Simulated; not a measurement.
Start of a relaxation of tetragonal ZrO2 (1 1 0) on alpha quartz (1 0 0) (film strained to the substrate, started from cuts of the bulks and a machine-learned relaxation; slabs Si8O16 and Zr10O16, which can lie off the formulas), prepared with a machine-learned potential:

```yaml
crystal:
  lattice:
    - [5.50951, 0.00000, 0.03737]
    - [0.00000, 5.02113, -0.00297]
    - [2.46599, 0.82125, 24.46317]
  atoms:
    - { symbol: Si, position: [0.32186, 0.93096, 0.16615] }
    - { symbol: Si, position: [0.02716, 0.69347, 0.07392] }
    - { symbol: Si, position: [0.65562, 0.21534, 0.06814] }
    - { symbol: O, position: [0.21404, 0.68916, 0.01618] }
    - { symbol: O, position: [0.87312, 0.42317, 0.08821] }
    - { symbol: O, position: [0.52222, 0.11351, 0.12935] }
    - { symbol: O, position: [0.14690, 0.77732, 0.12765] }
    - { symbol: O, position: [0.85862, 0.94382, 0.05030] }
    - { symbol: O, position: [0.46643, 0.70839, 0.19916] }
    - { symbol: Si, position: [0.22153, 0.37191, 0.34596] }
    - { symbol: Si, position: [0.92599, 0.12061, 0.25738] }
    - { symbol: Si, position: [0.59207, 0.61538, 0.25337] }
    - { symbol: O, position: [0.14979, 0.11163, 0.20832] }
    - { symbol: O, position: [0.79717, 0.82894, 0.26740] }
    - { symbol: O, position: [0.37953, 0.58096, 0.30409] }
    - { symbol: O, position: [0.02749, 0.20968, 0.31361] }
    - { symbol: O, position: [0.72397, 0.33263, 0.23974] }
    - { symbol: O, position: [0.40858, 0.15411, 0.36907] }
    - { symbol: Si, position: [0.84748, 0.55665, 0.44286] }
    - { symbol: Si, position: [0.51921, 0.04758, 0.42439] }
    - { symbol: O, position: [0.08339, 0.54330, 0.39467] }
    - { symbol: O, position: [0.72422, 0.25658, 0.44088] }
    - { symbol: O, position: [0.30580, 0.02626, 0.47566] }
    - { symbol: O, position: [0.65176, 0.76160, 0.41477] }
    - { symbol: Zr, position: [0.78568, 0.55789, 0.54848] }
    - { symbol: Zr, position: [0.27449, 0.12391, 0.55275] }
    - { symbol: Zr, position: [0.73923, 0.04191, 0.64601] }
    - { symbol: Zr, position: [0.24220, 0.60322, 0.64625] }
    - { symbol: O, position: [0.00815, 0.83417, 0.59374] }
    - { symbol: O, position: [0.50823, 0.82927, 0.59270] }
    - { symbol: O, position: [0.00578, 0.33078, 0.61233] }
    - { symbol: O, position: [0.50773, 0.32714, 0.61166] }
    - { symbol: Zr, position: [0.60719, 0.56702, 0.75309] }
    - { symbol: Zr, position: [0.10584, 0.03985, 0.75300] }
    - { symbol: O, position: [0.78977, 0.24185, 0.72245] }
    - { symbol: O, position: [0.29020, 0.37395, 0.72244] }
    - { symbol: O, position: [0.93685, 0.77190, 0.70087] }
    - { symbol: O, position: [0.43742, 0.85109, 0.69998] }
    - { symbol: Zr, position: [0.63048, 0.02027, 0.86125] }
    - { symbol: Zr, position: [0.12915, 0.55303, 0.85837] }
    - { symbol: O, position: [0.83669, 0.76104, 0.80618] }
    - { symbol: O, position: [0.33662, 0.82465, 0.80401] }
    - { symbol: O, position: [0.97675, 0.22806, 0.82665] }
    - { symbol: O, position: [0.47824, 0.34750, 0.82603] }
    - { symbol: Zr, position: [0.50927, 0.51897, 0.96495] }
    - { symbol: Zr, position: [0.03229, 0.99733, 0.96356] }
    - { symbol: O, position: [0.71237, 0.20243, 0.93285] }
    - { symbol: O, position: [0.21478, 0.31874, 0.92710] }
    - { symbol: O, position: [0.85316, 0.72914, 0.91277] }
    - { symbol: O, position: [0.34907, 0.80715, 0.90953] }
```

The numbers are results of PBE (plane waves to 420 eV, PAW), not measurements. Spin–orbit coupling is left out; the runs are not spin-polarised. Its k-point mesh 4×5×1, Fermi–Dirac width 0.05 eV.

Held fixed: cell quantities a, b, gamma; free forces relaxed under 0.04 eV/Å.

Problem. What does it relax into, and how much energy is released?

Solution. The energy falls by 2.647 eV, and the end has space group P1.

```yaml
crystal:
  lattice:
    - [5.50583, -0.00320, 0.20485]
    - [-0.00434, 5.01736, 0.19454]
    - [3.21088, 1.78048, 23.96601]
  atoms:
    - { symbol: Si, position: [0.28259, 0.93310, 0.16446] }
    - { symbol: Si, position: [0.00855, 0.70932, 0.07475] }
    - { symbol: Si, position: [0.65839, 0.25033, 0.06249] }
    - { symbol: O, position: [0.21442, 0.69572, 0.01723] }
    - { symbol: O, position: [0.84517, 0.43702, 0.09105] }
    - { symbol: O, position: [0.46416, 0.13393, 0.11940] }
    - { symbol: O, position: [0.10793, 0.77314, 0.13041] }
    - { symbol: O, position: [0.84987, 0.96908, 0.04722] }
    - { symbol: O, position: [0.44220, 0.71476, 0.19680] }
    - { symbol: Si, position: [0.13960, 0.31823, 0.34913] }
    - { symbol: Si, position: [0.87146, 0.09043, 0.25932] }
    - { symbol: Si, position: [0.54106, 0.59114, 0.25362] }
    - { symbol: O, position: [0.10912, 0.10075, 0.20882] }
    - { symbol: O, position: [0.74056, 0.79479, 0.26999] }
    - { symbol: O, position: [0.30897, 0.53998, 0.30507] }
    - { symbol: O, position: [0.96207, 0.15523, 0.31676] }
    - { symbol: O, position: [0.67399, 0.30994, 0.24113] }
    - { symbol: O, position: [0.31836, 0.10444, 0.37762] }
    - { symbol: Si, position: [0.76234, 0.51942, 0.45164] }
    - { symbol: Si, position: [0.41455, 0.99116, 0.43489] }
    - { symbol: O, position: [0.97725, 0.46358, 0.39834] }
    - { symbol: O, position: [0.55928, 0.23711, 0.46107] }
    - { symbol: O, position: [0.20616, 0.91143, 0.49131] }
    - { symbol: O, position: [0.59802, 0.75086, 0.41942] }
    - { symbol: Zr, position: [0.90087, 0.66100, 0.55342] }
    - { symbol: Zr, position: [0.34838, 0.18664, 0.54885] }
    - { symbol: Zr, position: [0.81395, 0.10262, 0.64615] }
    - { symbol: Zr, position: [0.35852, 0.64953, 0.64354] }
    - { symbol: O, position: [0.10775, 0.91296, 0.59572] }
    - { symbol: O, position: [0.60187, 0.90579, 0.57706] }
    - { symbol: O, position: [0.11003, 0.40750, 0.60416] }
    - { symbol: O, position: [0.59451, 0.38130, 0.59296] }
    - { symbol: Zr, position: [0.67245, 0.60217, 0.74498] }
    - { symbol: Zr, position: [0.16380, 0.05664, 0.75046] }
    - { symbol: O, position: [0.85892, 0.26377, 0.72257] }
    - { symbol: O, position: [0.35883, 0.41976, 0.72030] }
    - { symbol: O, position: [0.00911, 0.81330, 0.69863] }
    - { symbol: O, position: [0.48610, 0.93473, 0.69368] }
    - { symbol: Zr, position: [0.65932, 0.00308, 0.85518] }
    - { symbol: Zr, position: [0.16353, 0.53936, 0.85489] }
    - { symbol: O, position: [0.89593, 0.75314, 0.80487] }
    - { symbol: O, position: [0.39930, 0.83295, 0.80094] }
    - { symbol: O, position: [0.01563, 0.20661, 0.83139] }
    - { symbol: O, position: [0.51202, 0.34856, 0.82762] }
    - { symbol: Zr, position: [0.51479, 0.47191, 0.95978] }
    - { symbol: Zr, position: [0.03032, 0.94754, 0.95725] }
    - { symbol: O, position: [0.70174, 0.14764, 0.93530] }
    - { symbol: O, position: [0.20632, 0.29911, 0.93526] }
    - { symbol: O, position: [0.85024, 0.68323, 0.91485] }
    - { symbol: O, position: [0.35125, 0.78948, 0.90848] }
```
